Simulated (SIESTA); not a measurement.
A self-consistent single point of Ni₃Fe (P1, 4 atoms in the cell) with SIESTA.

Computed with GGA PBE, numerical atomic orbitals TZP, PseudoDojo PBE standard norm-conserving potentials (rewritten from UPF to PSML) run with SIESTA.

The change in words: atoms moved at random. Reference geometry:
```
Ni3Fe
1.0
    3.55000     0.00000     0.00000
    0.00000     3.55000     0.00000
    0.00000     0.00000     3.55000
Fe Ni
1 3
Direct
  0.00000   0.00000   0.00000
  0.00000   0.50000   0.50000
  0.50000   0.00000   0.50000
  0.50000   0.50000   0.00000
```
Moments meant for the start (each program seeds them in its own way; μB, in the order of the atoms Fe Ni Ni Ni): 3.0 0.5 0.5 0.5.

Reference input (self-consistent single point, DFT, GGA PBE, numerical atomic orbitals TZP, PseudoDojo PBE standard norm-conserving potentials (rewritten from UPF to PSML)): XC.functional = GGA; XC.authors = PBE; potentials = PseudoDojo PBE standard; PAO.BasisSize = TZP; PAO.EnergyShift = 0.01 Ry; MeshCutoff = 400 Ry; kgrid.MonkhorstPack = 8 8 8; OccupationFunction = FD; ElectronicTemperature = 0.1 eV; Spin = polarized; DM.InitSpin = [1 +3.00, 2 +0.50, 3 +0.50, 4 +0.50]; MaxSCFIterations = 150. This run's input differs from it in these lines:

```diff
@@ -18,6 +18,6 @@
 %block AtomicCoordinatesAndAtomicSpecies
-     0.000000000    0.000000000    0.000000000  1
-     0.000000000    3.354263871    3.354263871  2
-     3.354263871    0.000000000    3.354263871  2
-     3.354263871    3.354263871    0.000000000  2
+     0.069996778    0.031503246    0.083923682  1
+     0.019213223    3.401344319    3.307196841  2
+     3.338814132   -0.058109267    3.396977067  2
+     3.280510317    3.333789445   -0.079569848  2
 %endblock AtomicCoordinatesAndAtomicSpecies
```

Output, abridged:

```
        iscf     Eharris(eV)        E_KS(eV)     FreeEng(eV)     dDmax    Ef(eV) dHmax(eV)
   scf:    1   -17055.368575   -17087.893597   -17088.032420  2.033600 -1.123388 15.626787
     spin moment: {S} , |S| = {        0.0        0.0    4.86646 }     4.86646
   scf:    2   -17101.249059   -17096.903530   -17097.009645  0.290981 -2.046018 13.415260
     spin moment: {S} , |S| = {        0.0        0.0    4.78420 }     4.78420
   scf:    3   -17103.494458   -17101.217344   -17101.336960  0.203119 -2.645984  6.563978
     spin moment: {S} , |S| = {        0.0        0.0    4.83458 }     4.83458
   [... lines left out ...]
     spin moment: {S} , |S| = {        0.0        0.0    4.92966 }     4.92966
   scf:   17   -17103.907562   -17103.907567   -17104.010882  0.000017 -3.614448  0.000598
     spin moment: {S} , |S| = {        0.0        0.0    4.92963 }     4.92963
   scf:   18   -17103.907581   -17103.907574   -17104.010882  0.000070 -3.614455  0.000254
     spin moment: {S} , |S| = {        0.0        0.0    4.92988 }     4.92988
   scf:   19   -17103.907571   -17103.907572   -17104.010882  0.000009 -3.614475  0.000182
     spin moment: {S} , |S| = {        0.0        0.0    4.92987 }     4.92987
SCF Convergence by DM+H criterion
max |DM_out - DM_in|         :     0.0000089340
max |H_out - H_in|      (eV) :     0.0001824691
SCF cycle converged after 19 iterations

Using DM_out to compute the final energy and forces

siesta: E_KS(eV) =           -17103.9076

siesta: E_KS - E_eggbox =    -17103.9076

siesta: Atomic forces (eV/Ang):
     1   -0.396594   -0.089841   -0.327336
     2   -0.310341   -0.279146    0.141169
     3    0.249172    0.348204   -0.226787
     4    0.458138    0.029804    0.407583
   Tot    0.000375    0.009021   -0.005371
   Max    0.458138
   Res    0.299769    sqrt( Sum f_i^2 / 3N )
   Max    0.458138    constrained

Stress tensor Voigt[x,y,z,yz,xz,xy] (kbar):       32.70       27.61       30.61        2.12       -1.38       -2.31
(Free)E + p*V (eV/cell)   -17104.8572
   [... lines left out ...]
siesta: FreeEng =    -17104.010882
siesta: Cell volume =         44.738875 Ang**3
siesta:         -30.30902985        -36.99103898  kBar
   [... lines left out ...]

             -0.083  -0.073  -0.084  -0.074   0.032   0.046   0.012   0.047

              0.015

mulliken: Qtot =       32.535

Mulliken Atomic Populations:
Atom #   charge [q] valence [e]      Sz [e]  Species
     1    -0.076923   16.076923    3.143756  Fe
     2     0.026841   17.973159    0.595668  Ni
     3     0.027120   17.972880    0.594765  Ni
     4     0.022962   17.977038    0.595680  Ni
 Total    -0.000000                4.929870
```

The run converged in 19 iterations. Against the reference run the free energy rises by 11.3 meV/atom, the pressure goes from -3.78 to -3.03 GPa, the largest force goes from 0.000 to 0.614 eV/Å and the size of the net moment stays at 1.23 μB/atom.

The starting cell has typed, rounded lattice constants, without a prior relaxation at this level. For this run, on top of that: atoms moved at random. The magnetic order is the one reached from the typed start; others were not searched systematically. Values carry the incompleteness of an atom-centred basis. With a pressure of about -3 GPa the cell is away from its equilibrium volume at this level.

Cost on one core of a shared machine: roughly 4 min.
